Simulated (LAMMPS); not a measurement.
Size series of Si (diamond structure), shape wire, axis or normal [110]: energies at 0 K of the shapes as cut and relaxed, without annealing. The wires are bare and periodic along their axis; atoms are counted per repeat of about 30 to 31 Å, and the nominal widths are 12, 20 and 30 Å in the order of the rows.

Method: classical MD, pair style tersoff, file SiCGe.tersoff (SiCGe.tersoff-Si(D)-Ge); code LAMMPS.

```csv
atoms,energy above bulk
136,0.701 eV/atom
472,0.404 eV/atom
1048,0.274 eV/atom
```

Caution (rows 136; 472): the potential energy dips on heating as the particle rearranges, so no melting point is read from it.
